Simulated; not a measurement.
The starting structures come from a database of crystals and need not be the phases stable at ambient conditions.

 Where the default PAW files enter, the runs use the earlier of the program's two default sets.

By PBEsol, the system below comes out a metal.

A figure of merit of an interconnect metal is its ballistic conductance per area.

```
CELL_PARAMETERS angstrom
      3.23082     0.00000     0.00000
      0.00000     6.50054     0.00000
      0.00000     0.00000     6.50054
ATOMIC_POSITIONS crystal
  Si 0.00000 0.63424 0.13424
  Si 0.00000 0.36576 0.86576
  Si 0.00000 0.13424 0.36576
  Si 0.00000 0.86576 0.63424
  Mo 0.00000 0.50000 0.50000
  Mo 0.00000 0.00000 0.00000
  Mo 0.50000 0.16126 0.66126
  Mo 0.50000 0.83874 0.33874
  Mo 0.50000 0.66126 0.83874
  Mo 0.50000 0.33874 0.16126
```

Space group of this cell: P4/mbm. The cell is strained (all lengths scaled by 0.98); by PBEsol its mean pressure is 8.1 GPa.

The current flows along the normal of the first two printed cell vectors, the (100) plane of the conventional cell. No spin-orbit coupling; the value is a mean over 0.1 eV about the Fermi level.

**Question.** Compute, with PBEsol, the ballistic conductance per area.

**Answer.** 0.70 × 10¹⁵ S/m² for both spins.
